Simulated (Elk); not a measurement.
## Input and output of a self-consistent single point for MoS₂ (P1, 6 atoms in the cell) (Elk)

Computed with PBEsol, all-electron FP-LAPW, Elk's shipped species files, default APW+lo basis run with Elk.

This input was run:

```
tasks
  0

xctype
  22

rgkmax
  7.0

rmtscf
  0.87

stype
  0

swidth
  0.0001

avec
    6.0195899597    0.0000000765    0.0000000000
   -3.0097950461    5.2131177872    0.0000000000
    0.0000000000    0.0000000000   24.9035478635

sppath
  './'

atoms
  2   : nspecies
  'Mo.in'   : spfname
  2   : natoms; atposl, bfcmt below
  0.0032590000  0.0024390000  0.2507230000    0.0 0.0 0.0
  0.0029280000  -0.0015590000  0.7477830000    0.0 0.0 0.0
  'S.in'   : spfname
  4   : natoms; atposl, bfcmt below
  0.3247800000  0.6658810000  0.3672150000    0.0 0.0 0.0
  0.6622690000  0.3414370000  0.6346490000    0.0 0.0 0.0
  0.6641970000  0.3255180000  0.8665000000    0.0 0.0 0.0
  0.3425660000  0.6662850000  0.1331290000    0.0 0.0 0.0

ngridk
  6 6 2
```

Output (repeated stretches shortened):

```
│ Elk code version 10.2.4 │

All units are atomic (Hartree, Bohr, etc.)

│ Ground-state run starting from atomic densities │

Lattice vectors :
   6.019589960      0.7650000000E-07   0.000000000
  -3.009795046       5.213117787       0.000000000
   0.000000000       0.000000000       24.90354786

Unit cell volume      :    781.4940448
Brillouin zone volume :   0.3174051231

Muffin-tin inner radius fraction :   0.1000000000E-01

Nuclei treated as point charges

Species :    1 (Mo)
 parameters loaded from : Mo.in
 name : molybdenum
 nuclear charge    :   -42.00000000
 electronic charge :    42.00000000
 atomic mass :    174887.9212
 muffin-tin radius :    2.262000000
 number of radial points in muffin-tin :    597
 atomic positions (lattice), magnetic fields (Cartesian) :
   1 :   0.00000000  0.00000000  0.00000000    0.00000000  0.00000000  0.00000000
   2 :   0.99966900  0.99600200  0.49706000    0.00000000  0.00000000  0.00000000

Species :    2 (S)
 parameters loaded from : S.in
 name : sulphur
 nuclear charge    :   -16.00000000
 electronic charge :    16.00000000
 atomic mass :    58450.91926
 muffin-tin radius :    1.914000000
 number of radial points in muffin-tin :    397
 atomic positions (lattice), magnetic fields (Cartesian) :
   1 :   0.32152100  0.66344200  0.11649200    0.00000000  0.00000000  0.00000000
   2 :   0.65901000  0.33899800  0.38392600    0.00000000  0.00000000  0.00000000
   3 :   0.66093800  0.32307900  0.61577700    0.00000000  0.00000000  0.00000000
   4 :   0.33930700  0.66384600  0.88240600    0.00000000  0.00000000  0.00000000

Total number of atoms per unit cell :    6

Spin treatment :
 spin-unpolarised

Number of Bravais lattice symmetries :   24
Number of crystal symmetries         :    1
Crystal has no inversion symmetry
Complex Hermitian eigensolver will be used

k-point grid :      6     6     2
k-point offset :    0.000000000       0.000000000       0.000000000
   [... lines left out ...]
Maximum (1/2)|G+k|²                   :    5.945303210
Maximum |G| for potential and density :    12.00000000
 potential will be trimmed for |G| > 2 gkmax
Constant for pseudocharge density :    7
Radial integration step length :    4

G-vector grid sizes :     24    24    96
Number of G-vectors :    22835

Maximum angular momentum used for
 APW functions                      :    8
 outer part of muffin-tin           :    6
 inner part of muffin-tin           :    1

Total nuclear charge    :   -148.0000000
Total core charge       :    96.00000000
Total valence charge    :    52.00000000
Total excess charge     :    0.000000000
Total electronic charge :    148.0000000

Effective Wigner radius, rₛ :    1.080252092

Number of empty states         :   24
Total number of valence states :   50
Total number of core states    :   96

Total number of local-orbitals :   56

Exchange-correlation functional :     22     0     0
 PBEsol, Phys. Rev. Lett. 100, 136406 (2008)
 gradient requirement :    1
 generalised gradient approximation (GGA)

Smearing type :    0
 Gaussian
Smearing width :   0.1000000000E-03
Effective electronic temperature (K) :    31.57750248

Mixing type :    3
 Broyden mixing, J. Phys. A: Math. Gen. 17, L317 (1984)

Kohn-Sham potential initialised from atomic data
│ Self-consistent loop started │
│ Loop number : 1 │
 total energy                :     -9672.50284909
│ Loop number : 2 │
 total energy                :     -9673.75224546
RMS change in Kohn-Sham potential (target) :   0.4379497908     (  0.1000000000E-05)
Absolute change in total energy (target)   :    1.249396367     (  0.1000000000E-03)
│ Loop number : 3 │
 total energy                :     -9673.25458038
RMS change in Kohn-Sham potential (target) :   0.4326062178     (  0.1000000000E-05)
Absolute change in total energy (target)   :   0.1853159839     (  0.1000000000E-03)
│ Loop number : 4 │
 total energy                :     -9684.07142307
RMS change in Kohn-Sham potential (target) :   0.2730029704     (  0.1000000000E-05)
Absolute change in total energy (target)   :    10.77051369     (  0.1000000000E-03)
│ Loop number : 5 │
 total energy                :     -9692.17398659
RMS change in Kohn-Sham potential (target) :   0.1229670367     (  0.1000000000E-05)
Absolute change in total energy (target)   :    10.79519194     (  0.1000000000E-03)
   [... lines left out ...]
Absolute change in total energy (target)   :   0.3073280497E-02 (  0.1000000000E-03)
│ Loop number : 17 │
 total energy                :     -9689.52722394
RMS change in Kohn-Sham potential (target) :   0.5143142463E-05 (  0.1000000000E-05)
Absolute change in total energy (target)   :   0.4026762726E-03 (  0.1000000000E-03)
│ Loop number : 18 │
 total energy                :     -9689.52717536
RMS change in Kohn-Sham potential (target) :   0.4442712317E-05 (  0.1000000000E-05)
Absolute change in total energy (target)   :   0.5208613948E-04 (  0.1000000000E-03)
│ Loop number : 19 │
 total energy                :     -9689.52710633
RMS change in Kohn-Sham potential (target) :   0.1266649094E-05 (  0.1000000000E-05)
Absolute change in total energy (target)   :   0.5600713666E-04 (  0.1000000000E-03)
│ Loop number : 20 │
 total energy                :     -9689.52719113
RMS change in Kohn-Sham potential (target) :   0.3666992200E-06 (  0.1000000000E-05)
Absolute change in total energy (target)   :   0.7079391253E-04 (  0.1000000000E-03)
Convergence targets achieved

│ Loop number : 21 │

Energies :
 Fermi                       :     0.262442811557
 sum of eigenvalues          :     -5710.14142767
 electron kinetic            :      9992.12393292
 core electron kinetic       :      9745.67062722
 Coulomb                     :     -19338.0024364
 Coulomb potential           :     -15251.8466835
 nuclear-nuclear             :     -725.496672414
 electron-nuclear            :     -21973.1648444
 Hartree                     :      3360.65908042
 Madelung                    :     -11712.0790946
 xc potential                :     -450.418677048
 exchange                    :     -335.785890004
 correlation                 :     -7.86276531430
 total energy                :     -9689.52715877

Density of states at Fermi energy :   0.8515042819E-05
 (states/Hartree/unit cell)

Estimated indirect band gap :   0.3446106898E-01
 from k-point      1 to k-point     15
Estimated direct band gap   :   0.5751221762E-01
 at k-point     65

Charges :
 core                        :    96.00000000
 valence                     :    52.00000000
 interstitial                :    14.58123852
 muffin-tins (core leakage)
  species :    1 (Mo)
   atom    1                 :    39.47926578     (  0.4618272072E-05)
   atom    2                 :    39.49819410     (  0.4626051293E-05)
  species :    2 (S)
   atom    1                 :    13.60980779     (  0.4708508749E-03)
   atom    2                 :    13.63307041     (  0.4724007519E-03)
   atom    3                 :    13.59568437     (  0.4699561330E-03)
   atom    4                 :    13.60273904     (  0.4703917614E-03)
 total in muffin-tins        :    133.4187615
 total calculated charge     :    147.9866311
 total charge                :    148.0000000
 error                       :   0.1336893665E-01

│ Self-consistent loop stopped │
```

The run converged in 21 iterations. The count includes the last loop, which Elk runs after its targets are met.

The starting cell comes from a database of computed structures (which also holds hypothetical and non-ambient phases and stackings), without a prior relaxation at this level. Its atoms were displaced at random from the sites of space group no. 194. Values depend on the basis (sphere radii, cutoffs, local orbitals), which need not be converged.

Cost on one core of a shared machine: roughly 6 min.
